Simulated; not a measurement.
Base system: AlAs in the zinc blende structure (space group F-43m, No. 216; a = 5.674 Å). Axes: x, y, z lie along the cube axes.

Structures relaxed with the program, PBEsol, PAW, cutoff 420 eV, no SOC, earlier PAW set.

Base:

Simulated powder pattern, Mo Kα, λ = 0.71073 Å (kinematic, ideal powder, no thermal factors, no anomalous dispersion; the 8 strongest lines at most, above 2 %, up to 2θ = 40°):

| 2θ (°) | I/Imax (%) | hkl |
|---|---|---|
| 12.45 | 100 | (111) |
| 14.39 | 19 | (200) |
| 20.41 | 66 | (220) |
| 23.98 | 52 | (311) |
| 29.02 | 12 | (400) |
| 31.68 | 22 | (331) |
| 35.73 | 24 | (422) |
| 37.98 | 16 | (511) |

Perturbation: biaxial strain +1.66 %, plane normal [001], relaxed out of plane (Cartesian); in-plane vectors clamped, the third vector and the atoms free.

After the change:

Simulated powder pattern, Mo Kα, λ = 0.71073 Å (kinematic, ideal powder, no thermal factors, no anomalous dispersion; the 8 strongest lines at most, above 2 %, up to 2θ = 40°):

```tsv
2θ (°)	I/Imax (%)	hkl
12.39	100	(111)
14.15	13	(200)
20.07	23	(202)
20.42	43	(220)
23.65	35	(311)
24.25	16	(131)
31.68	14	(331)
35.34	16	(422)
```

The indices refer to the base's conventional cell; one index is shown for lines that coincide. The space group is now I-4m2 (No. 119).

No phonon test of stability was made.
